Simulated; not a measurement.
**TiSi2: response to strain**

Consider TiSi₂ (space group Cmcm, No. 63).

```
CELL_PARAMETERS angstrom
      1.77307    -6.78170     0.00000
      1.77307     6.78170     0.00000
      0.00000     0.00000     3.57984
ATOMIC_POSITIONS crystal
  Si 0.94083 0.05917 0.75000
  Si 0.05917 0.94083 0.25000
  Si 0.25028 0.74972 0.75000
  Si 0.74972 0.25028 0.25000
  Ti 0.60319 0.39681 0.75000
  Ti 0.39681 0.60319 0.25000
```

Cartesian axes are those of the cell as printed.

Strains are applied to the cell and any free atomic positions relax; under biaxial strain the out-of-plane vector relaxes too; under stress the whole cell relaxes.

Calculations: DFT with PBE, PAW potentials and a 420 eV plane-wave cutoff, spin-orbit coupling left out.

Notes on the quantities. pressure: mean of the normal stresses, compression positive.

```csv
variant,volume per atom,pressure,space group
base,14.35 Å³,0.0 GPa,Cmcm (No. 63)
"biaxial strain −2.91 %, plane normal [001], relaxed out of plane",13.74 Å³,5.4 GPa,Cmcm (No. 63)
"biaxial strain +1.24 %, plane normal [001], relaxed out of plane",14.61 Å³,-1.9 GPa,Cmcm (No. 63)
"biaxial strain +1.67 %, plane normal [001], relaxed out of plane",14.70 Å³,-2.6 GPa,Cmcm (No. 63)
uniaxial strain ε_xx = −2.68 %,13.96 Å³,4.2 GPa,Cmcm (No. 63)
uniaxial strain ε_zz = +4.30 %,14.97 Å³,-5.8 GPa,Cmcm (No. 63)
"uniaxial stress, 1 GPa compression along z",14.32 Å³,–,Cmcm (No. 63)
tensor shear ε_yz = +0.42 %,14.35 Å³,0.0 GPa,C2/m (No. 12)
tensor shear ε_xy = −0.35 %,14.35 Å³,0.0 GPa,P2_1/m (No. 11)
"uniaxial stress, 1 GPa tension along x",14.38 Å³,–,Cmcm (No. 63)
```

Without a gap, meshes like the base's 14×14×13 leave anisotropic stresses uncertain by several tenths of a GPa, and small strain energies with them. Stability under load was not tested beyond the relaxation. All final runs are without spin polarisation.
